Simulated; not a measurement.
We look at the surface energy of the Pt(110) slab, the mean of its two faces. Reaction: 13 Pt (fcc) → cell A.

Cell A: a slab of Pt (fcc, Fm-3m) cut along (110), 13 atoms, rectangular cell of 3.97 × 2.81 Å (11.2 Å²), symmetry Pmmm within 0.02 Å, 16.6 Å thick under 16 Å of vacuum, in-plane vectors held at the crystal's; planes from bottom to top: Pt × 13; all atoms within 0.5 Å of the crystal's sites, in a cell too small to show a reconstruction; spin state with PBE: run without spin, k-point mesh 12×17×1.
```yaml
crystal:
  lattice:
    - [3.97183, 0.00000, 0.00000]
    - [0.00000, 2.80850, 0.00000]
    - [0.00000, 0.00000, 32.85103]
  atoms:
    - { symbol: Pt, position: [0.00000, 0.00000, 0.24761] }
    - { symbol: Pt, position: [0.50000, 0.50000, 0.28366] }
    - { symbol: Pt, position: [0.00000, 0.00000, 0.32998] }
    - { symbol: Pt, position: [0.50000, 0.50000, 0.37193] }
    - { symbol: Pt, position: [0.00000, 0.00000, 0.41448] }
    - { symbol: Pt, position: [0.50000, 0.50000, 0.45749] }
    - { symbol: Pt, position: [0.00000, 0.00000, 0.50000] }
    - { symbol: Pt, position: [0.50000, 0.50000, 0.54251] }
    - { symbol: Pt, position: [0.00000, 0.00000, 0.58552] }
    - { symbol: Pt, position: [0.50000, 0.50000, 0.62807] }
    - { symbol: Pt, position: [0.00000, 0.00000, 0.67002] }
    - { symbol: Pt, position: [0.50000, 0.50000, 0.71634] }
    - { symbol: Pt, position: [0.00000, 0.00000, 0.75239] }
```

Reference: Pt (fcc, Fm-3m), 1 atom in the cell, the relaxed perfect crystal repeated, atoms not moved again, k-point mesh 12×17×33 on the run's own vectors.

Computed with an electronic-structure code (plane waves, PAW), its PAW set soft_1, cutoff 500 eV. The structures are at rest with PBE, within the held lattices; other levels are single points on them. Neutral cells; Fermi-Dirac smearing of at most 0.10 eV in the solids, energies taken to zero width. The lattices are those relaxed with PBE, so at other levels the solids can be strained. A dispersion term (D3(BJ), or D4 for r2SCAN) was computed beside these levels and is taken off wherever the name lacks it. No zero-point or thermal terms. No structure search was made; lower ones may exist. The runs are scalar-relativistic, without spin-orbit coupling. No correction for cell size.

Question: Give the value at the level r2SCAN.

Answer: 2.10 J/m², for 13 Pt (fcc) → cell A.

The program is a first-principles code.
